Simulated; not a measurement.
Step 1 of the relaxation of Se vacancy in chalcopyrite CuGaSe2, charge 0: positions (Å) and forces (eV/Å). The numbers are results of PBE, PAW (plane waves to 420 eV), not measurements. 2×2×2 shifted k-points, no spin polarisation. The relaxation began from host sites, with small random moves.

```
63
Lattice="11.3397 0.0000 0.0000 0.0000 11.3397 0.0000 0.0000 0.0000 11.2672" Properties=species:S:1:pos:R:3:forces:R:3 pbc="T T T"
Cu    -0.0338     0.0495    -0.0001   -0.0562   -0.3799    0.0019
Cu     0.0352     2.7866     2.8112   -0.0857    0.2960    0.1659
Cu     2.8358    -0.0086     8.4478   -0.0527   -0.0123    0.0888
Cu     2.8390     2.8345     5.6416    0.0058   -0.0630   -0.0087
Ga     0.0050     0.0045     5.6395    0.0056   -0.1590   -0.0500
Ga     0.0079     2.8353     8.4547   -0.0201    0.0374   -0.0069
Ga     2.8051     0.0466     2.8401   -0.3570    0.3809   -0.8947
Ga     2.8000     2.8215     0.0469   -0.4327   -0.7410    0.4718
Se     1.4047     4.2382     4.2800    0.3074   -0.4061   -0.6030
Se     1.4113     4.2899     9.8649   -0.0458    0.1208   -0.1206
Se     1.4480     1.4100     7.0395    0.0577    0.0407    0.0624
Se     4.2125     4.2488     7.0354    0.0801    0.0174    0.0646
Se     4.2528     1.3762     9.8524    0.0149    0.1124   -0.0419
Se     4.2482     1.4452     4.2286    0.2273    0.1670    0.2103
Se     4.2823     4.2561     1.4019    0.1400    0.2025    0.1791
Cu     0.0055     5.6746     0.0052   -0.0428   -0.0500    0.0200
Cu    -0.0085     8.5017     2.8169    0.0500    0.0073    0.0564
Cu     2.8359     5.6634     8.4441   -0.0306    0.0051    0.0201
Cu     2.8392     8.4971     5.6356   -0.0375    0.0270   -0.0297
Ga    -0.0025     5.6665     5.6256   -0.2501    0.1557    0.2236
Ga     0.0029     8.5133     8.4508   -0.1166   -0.0716    0.0502
Ga     2.8273     5.6738     2.8194    0.0748   -0.1269   -0.0232
Ga     2.8324     8.4962    -0.0013    0.1329    0.1375    0.1026
Se     1.3871     7.0875     1.4162   -0.0549   -0.0136   -0.0128
Se     1.4214     9.8943     4.2212   -0.1513   -0.2119    0.1812
Se     1.3781     9.9659     9.9032    0.3386    0.1517   -0.0171
Se     1.4454     7.0866     7.0364    0.0360    0.0271    0.0600
Se     4.2089     9.9218     7.0391    0.0555   -0.0001   -0.0039
Se     4.2533     7.0557     9.8505   -0.0202   -0.0464    0.0163
Se     4.2460     7.1162     4.2229    0.0630    0.0347    0.0360
Se     4.2936     9.9275     1.4049   -0.1059   -0.1217    0.0893
Cu     5.6613    -0.0009     0.0026   -0.0372    0.0506    0.0044
Cu     5.6754     2.8301     2.8117   -0.1004    0.0016   -0.0057
Cu     8.5063     0.0073     8.4554   -0.0348   -0.0987   -0.0183
Cu     8.5120     2.8359     5.6389    0.0156   -0.0514   -0.0793
Ga     5.6747     0.0075     5.6350   -0.0939   -0.0301   -0.0080
Ga     5.6677     2.8268     8.4472   -0.0706   -0.0178    0.0871
Ga     8.5024     0.0008     2.8254    0.0646   -0.1860   -0.2307
Ga     8.5117     2.8307     0.0038    0.0568   -0.0116    0.0279
Se     7.0479     1.4129     1.4148    0.0553   -0.0130   -0.0602
Se     7.0884     4.2092     4.2217    0.0011    0.1096    0.0339
Se     7.0822     4.2916     9.8648    0.0788   -0.0822   -0.0304
Se     7.1246     1.4090     7.0438    0.2018    0.0749   -0.0237
Se     9.8798     4.2548     7.0376    0.0587   -0.0590    0.0801
Se     9.9525     1.3311     9.8648   -0.1110    0.5836    0.0898
Se     9.9608     1.4413     4.1806    0.0212    0.0063    0.0918
Se     9.9535     4.2640     1.4671    0.3448   -0.3691   -0.4962
Cu     5.6707     5.6645     0.0072   -0.0430    0.0378   -0.0020
Cu     5.6663     8.5044     2.8251   -0.0402    0.0414   -0.0442
Cu     8.5066     5.6743     8.4579   -0.0396   -0.0192   -0.0259
Cu     8.5107     8.5112     5.6357   -0.0074   -0.0340   -0.0205
Ga     5.6718     5.6742     5.6412    0.0130   -0.0711   -0.0807
Ga     5.6686     8.5134     8.4482    0.0283    0.0107   -0.0035
Ga     8.5043     5.6764     2.8107   -0.2000    0.0608    0.2370
Ga     8.5082     8.4970    -0.0029   -0.1574   -0.0800   -0.2194
Se     7.0493     7.0955     1.4064    0.0326   -0.0441    0.0348
Se     7.0921     9.8874     4.2328   -0.0130   -0.0074   -0.0257
Se     7.0853     9.9603     9.8670    0.0350   -0.0578   -0.0413
Se     7.1264     7.0931     7.0365   -0.0245   -0.0072    0.0651
Se     9.8810     9.9158     7.0434    0.0539    0.0955   -0.0226
Se     9.9183     7.0447     9.8615    0.0690    0.0109   -0.0395
Se     9.9216     7.1141     4.2291   -0.0176    0.0914   -0.0253
Se     9.9613     9.8752     1.3713    0.1306    0.5468    0.4631
```

The cell's energy here lies 0.98 eV above the relaxed end, reached after 8 steps.
